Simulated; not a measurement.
Band offset of AlN/ZnO (10-10) on GaN by the potential line-up, from a (10-10) superlattice of 5 layers of AlN and 3 of ZnO (both in the wurtzite type), in-plane lattice that of GaN; the cell holds Al10N10Zn6O6. Offsets are the edge of ZnO less that of AlN.

Methods: PBE (plane waves to 420 eV, PAW); HSE06 (plane waves to 420 eV, PAW). Geometries and values that name no level are of the first. Spin–orbit coupling is left out; PBE gaps are too small against experiment. Its k-point mesh 7×5×1, Fermi–Dirac width 0.01 eV. HSE06 ran on meshes of its own (6×4×4); its edges and gaps are taken over the mesh and over extra points off it, mostly where PBE has its edges.

```json
[
 {"quantity (eV)": "valence edge over the bulk's mean potential (HSE06)", "AlN": "2.400", "ZnO": "1.981"},
 {"quantity (eV)": "conduction edge over the same (HSE06)", "AlN": "7.171", "ZnO": "4.402"}
]
```

In the superlattice the mean electrostatic potential energy in ZnO lies -0.079 eV against that in AlN (PBE).

Q: Work out the offsets and the type of alignment.

A: Valence: 1.981 − (2.400) + (-0.079) = -0.50 eV. Conduction: 4.402 − (7.171) + (-0.079) = -2.85 eV. The junction is type II (staggered).
